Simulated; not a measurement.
Consider a (001) superlattice of 6 layers of MgO and 6 of TiN (both in the rock salt type), in-plane lattice that of MgO strained by -1 %; the cell holds Mg6O6Ti6N6. TiN is a metal, and barriers are from its Fermi level to the edges of the other layer.

All values below come from PBE (plane waves to 420 eV, PAW). Scalar-relativistic, without spin–orbit coupling; the runs are not spin-polarised. Its k-point mesh 12×12×2, Fermi–Dirac width 0.05 eV.

### Question
Predict its period and band alignment.

### Answer
period: 25.77 Å
in-plane lattice vector: 2.978 Å
strain of bulk MgO held on this lattice, in plane and along the normal: -1.00 %, then +0.70 %
strain of bulk TiN held on this lattice, in plane and along the normal: -0.85 %, then +0.37 %
hole barrier (PBE): 3.37 eV
electron barrier (PBE): 1.19 eV
